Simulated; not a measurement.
A structure of ZrO2 (monoclinic (baddeleyite) start, 48-atom cell) (held in this type by symmetry, stable or not) off equilibrium:

```
CELL_PARAMETERS angstrom
     10.23464     0.00000    -1.73106
      0.00000    10.48000     0.00000
      0.00000     0.00000     5.38000
ATOMIC_POSITIONS crystal
  Zr 0.13775 0.23015 0.70800
  Zr 0.13775 0.73015 0.70800
  Zr 0.63775 0.23015 0.70800
  Zr 0.63775 0.73015 0.70800
  Zr 0.36225 0.26985 0.29200
  Zr 0.36225 0.76985 0.29200
  Zr 0.86225 0.26985 0.29200
  Zr 0.86225 0.76985 0.29200
  Zr 0.36225 0.48015 0.79200
  Zr 0.36225 0.98015 0.79200
  Zr 0.86225 0.48015 0.79200
  Zr 0.86225 0.98015 0.79200
  Zr 0.13775 0.01985 0.20800
  Zr 0.13775 0.51985 0.20800
  Zr 0.63775 0.01985 0.20800
  Zr 0.63775 0.51985 0.20800
  O  0.03695 0.08410 0.84660
  O  0.03695 0.58410 0.84660
  O  0.53695 0.08410 0.84660
  O  0.53695 0.58410 0.84660
  O  0.46305 0.41590 0.15340
  O  0.46305 0.91590 0.15340
  O  0.96305 0.41590 0.15340
  O  0.96305 0.91590 0.15340
  O  0.46305 0.33410 0.65340
  O  0.46305 0.83410 0.65340
  O  0.96305 0.33410 0.65340
  O  0.96305 0.83410 0.65340
  O  0.03695 0.16590 0.34660
  O  0.03695 0.66590 0.34660
  O  0.53695 0.16590 0.34660
  O  0.53695 0.66590 0.34660
  O  0.22445 0.37090 0.98000
  O  0.22445 0.87090 0.98000
  O  0.72445 0.37090 0.98000
  O  0.72445 0.87090 0.98000
  O  0.27555 0.12910 0.02000
  O  0.27555 0.62910 0.02000
  O  0.77555 0.12910 0.02000
  O  0.77555 0.62910 0.02000
  O  0.27555 0.12090 0.52000
  O  0.27555 0.62090 0.52000
  O  0.77555 0.12090 0.52000
  O  0.77555 0.62090 0.52000
  O  0.22445 0.37910 0.48000
  O  0.22445 0.87910 0.48000
  O  0.72445 0.37910 0.48000
  O  0.72445 0.87910 0.48000
```

The numbers are results of PBE (plane waves to 420 eV, PAW), not measurements. Spin–orbit coupling is left out. Its k-point mesh 2×2×4, Fermi–Dirac width 0.01 eV.

Task: What forces act on the atoms (eV/Å, in the order given), and what is the pressure?

Result: 
```csv
atom,Fx,Fy,Fz
Zr1,0.138,-0.100,0.060
Zr2,0.138,-0.100,0.060
Zr3,0.138,-0.100,0.060
Zr4,0.138,-0.100,0.060
Zr5,-0.138,0.100,-0.060
Zr6,-0.138,0.100,-0.060
Zr7,-0.138,0.100,-0.060
Zr8,-0.138,0.100,-0.060
Zr9,-0.138,-0.100,-0.060
Zr10,-0.138,-0.100,-0.060
Zr11,-0.138,-0.100,-0.060
Zr12,-0.138,-0.100,-0.060
Zr13,0.138,0.100,0.060
Zr14,0.138,0.100,0.060
Zr15,0.138,0.100,0.060
Zr16,0.138,0.100,0.060
O17,-0.364,-0.123,-0.024
O18,-0.364,-0.123,-0.024
O19,-0.364,-0.123,-0.024
O20,-0.364,-0.123,-0.024
O21,0.364,0.123,0.024
O22,0.364,0.123,0.024
O23,0.364,0.123,0.024
O24,0.364,0.123,0.024
O25,0.364,-0.123,0.024
O26,0.364,-0.123,0.024
O27,0.364,-0.123,0.024
O28,0.364,-0.123,0.024
O29,-0.364,0.123,-0.024
O30,-0.364,0.123,-0.024
O31,-0.364,0.123,-0.024
O32,-0.364,0.123,-0.024
O33,-0.055,0.058,-0.091
O34,-0.055,0.058,-0.091
O35,-0.055,0.058,-0.091
O36,-0.055,0.058,-0.091
O37,0.055,-0.058,0.091
O38,0.055,-0.058,0.091
O39,0.055,-0.058,0.091
O40,0.055,-0.058,0.091
O41,0.055,0.058,0.091
O42,0.055,0.058,0.091
O43,0.055,0.058,0.091
O44,0.055,0.058,0.091
O45,-0.055,-0.058,-0.091
O46,-0.055,-0.058,-0.091
O47,-0.055,-0.058,-0.091
O48,-0.055,-0.058,-0.091
```

Pressure: -0.42 GPa.
